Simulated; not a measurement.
Here is the system:

```
BN
1.0
   -0.01159     1.79251     1.79251
    1.79251    -0.01159     1.79251
    1.79251     1.79251    -0.01159
B N
1 1
Direct
  0.99989   0.99989   0.99989
  0.25011   0.25011   0.25011
```

Method: r2SCAN, rigid bands (plane waves, PAW, scalar-relativistic). Condition of this run: uniaxial stress along [111] of 9 GPa (compression positive) (the target of the relaxation). Geometry: cell and atoms relaxed with PBEsol, then loaded as said.

Question: Predict the electron conductivity mass (n e² τ/σ) at 300 K, by direction if it differs.

Answer: 0.38 mₑ.

Question: Predict the hole conductivity mass at 300 K from the diagonal of the conductivity tensor (n e² τ/σ_xx, x along a cubic axis). Is it the same in all directions?

Answer: 0.65 mₑ, the same for all three cubic axes. It is not isotropic, though: the stress splits the top of the valence band, and holes conduct much more easily along [111] than across it.

Question: And the band gap?

Answer: 4.98 eV at this level; semilocal functionals usually fall short of the measured gap.

Rigid bands, one relaxation time for all states, no polarons. Spin-orbit coupling is left out. Geometry: cell and atoms relaxed with PBEsol.
